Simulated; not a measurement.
Consider the following.

```yaml
crystal:
  lattice:
    - [3.84514, 0.00000, 0.00000]
    - [0.00000, 6.30573, 0.00000]
    - [0.00000, 0.00000, 22.76998]
  atoms:
    - { symbol: Zn, position: [0.50000, 0.04350, 0.35239] }
    - { symbol: S, position: [0.50000, 0.37906, 0.32237] }
    - { symbol: Zn, position: [0.00000, 0.48204, 0.37226] }
    - { symbol: S, position: [0.00000, 0.86518, 0.37914] }
    - { symbol: Zn, position: [0.00000, 0.98960, 0.47886] }
    - { symbol: S, position: [0.00000, 0.36501, 0.47342] }
    - { symbol: Zn, position: [0.50000, 0.48960, 0.52114] }
    - { symbol: S, position: [0.50000, 0.86501, 0.52658] }
    - { symbol: Zn, position: [0.50000, 0.98204, 0.62774] }
    - { symbol: S, position: [0.50000, 0.36518, 0.62086] }
    - { symbol: Zn, position: [0.00000, 0.54350, 0.64761] }
    - { symbol: S, position: [0.00000, 0.87906, 0.67763] }
```

No spin polarisation.

The values are results of PBE (PAW; 420 eV plane waves; no SOC), earlier PAW set, not measurements. k-mesh 9×5×1 (Γ-centred); smearing 0.05 eV (Fermi–Dirac). The cell is a slab with vacuum along z.

**Question.** Predict the band gap.

**Answer.** 2.23 eV.

**Question.** What gap character does the calculation give?

**Answer.** Direct at Γ.

No phonon test of stability was made. The cell was made from ZnS in the wurtzite structure (space group P6_3mc, No. 186) by this change: a free-standing slab of 3 layers (12 atoms, 4 a layer) is cut normal to the y axis, with 15 Å of vacuum and the in-plane cell held at bulk.
